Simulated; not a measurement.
# Zinc-blende BaS (model structure): properties by level of theory

```csv
level (code),lattice parameter a (Å),enthalpy of formation (eV/atom)
LDA,6.867,-1.873
PBEsol,…,-1.869
rVV10,7.026,…
```

Problem. What belongs in the gaps?

Solution. 
- PBEsol, lattice parameter a (Å): 6.937
- rVV10, enthalpy of formation (eV/atom): -1.914

The program's density-functional and Hartree–Fock values are scalar-relativistic unless marked +SOC, with PAW data made under PBE.

Computed values are for the static lattice.

A model structure was made by putting elements into a prototype or built by hand; it is no filed structure, need not be a known phase, and can be a saddle point held by its symmetry.
